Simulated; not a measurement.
Consider Ni in the hcp (Mg type) structure (space group P6_3/mmc, No. 194; a = 2.450 Å, c = 4.014 Å; ferromagnetic; relaxed with 0.1 eV smearing). Axes: x lies along a and z along c of the hexagonal cell.

Calculations: PBEsol, spin-orbit coupling left out, earlier PAW set.

Strains are applied to the cell and any free atomic positions relax; under stress the whole cell relaxes.

One change was made to it. Results:

The magnetic state remains ferromagnetic; the energy grows by 6.6 meV/atom; the largest site moment stays 0.65 μB.

**Question.** Name the change that was made.
A) isotropic strain +0.27 %
B) tensor shear ε_xz = −0.49 %
C) uniaxial stress, 2 GPa compression along x
D) tensor shear ε_xy = +2.27 %

**Answer.** D, tensor shear ε_xy = +2.27 %. For comparison, the energy relative to the base in the other runs: tensor shear ε_xz = −0.49 % gives +0.2 meV/atom; isotropic strain +0.27 % gives +0.5 meV/atom; uniaxial stress, 2 GPa compression along x gives +0.5 meV/atom.

The magnetic state is the one reached from the starting moments; the real material's order can differ, and small cells can't hold many antiferromagnetic ones. Stability under load was not tested beyond the relaxation. This is not the structure that Ni has at room temperature and ambient pressure.
